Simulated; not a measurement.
**Ca, response to strain**

Base system: Ca in the fcc (Cu type) structure (space group Fm-3m, No. 225; relaxed with 0.1 eV smearing).

```yaml
crystal:
  lattice:
    - [0.00000, 2.76325, 2.76325]
    - [2.76325, 0.00000, 2.76325]
    - [2.76325, 2.76325, 0.00000]
  atoms:
    - { symbol: Ca, position: [0.00000, 0.00000, 0.00000] }
```

Cartesian axes are those of the cell as printed.

Strains are applied to the cell and any free atomic positions relax.

All numbers come from PBE/PAW, no spin-orbit coupling.

Notes on the quantities. energy relative to the base: free energy F.

| change | energy relative to the base | volume per atom |
|---|---|---|
| base | 0 meV/atom | 42.20 Å³ |
| tensor shear ε_xy = +0.29 % | +0.1 meV/atom | 42.20 Å³ |
| tensor shear ε_xy = +0.57 % | +0.3 meV/atom | 42.20 Å³ |
| tensor shear ε_xy = +1.71 % | +2.4 meV/atom | 42.19 Å³ |
| tensor shear ε_xy = +1.43 % | +1.7 meV/atom | 42.19 Å³ |
| tensor shear ε_xy = +2.00 % | +3.3 meV/atom | 42.18 Å³ |
| tensor shear ε_xy = +1.14 % | +1.1 meV/atom | 42.19 Å³ |
| tensor shear ε_xy = +0.86 % | +0.6 meV/atom | 42.19 Å³ |

Stability against distortions was not tested.
